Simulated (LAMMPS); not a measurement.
Uniaxial tests with the axis varied; first case: a wire of Ge (diamond structure), 30 Å across along [-1-12] of the conventional cell, 3024 atoms, pulled at 1e+09 /s and 300 K to an engineering strain of 0.35.

Level of theory: classical MD, pair style tersoff, file SiCGe.tersoff (SiCGe.tersoff-Si(D)-Ge) (LAMMPS).

| axis | first peak stress | Young's modulus | strain there |
|---|---|---|---|
| -1-12 | 17 GPa | 120 GPa | 0.25 |
| 110 | 21 GPa | 140 GPa | 0.32 |
| 111 | 23 GPa | 120 GPa | 0.25 |

Caution: the potential's cutoff function between first and second neighbours stiffens stretched bonds, which raises strength and failure strain.
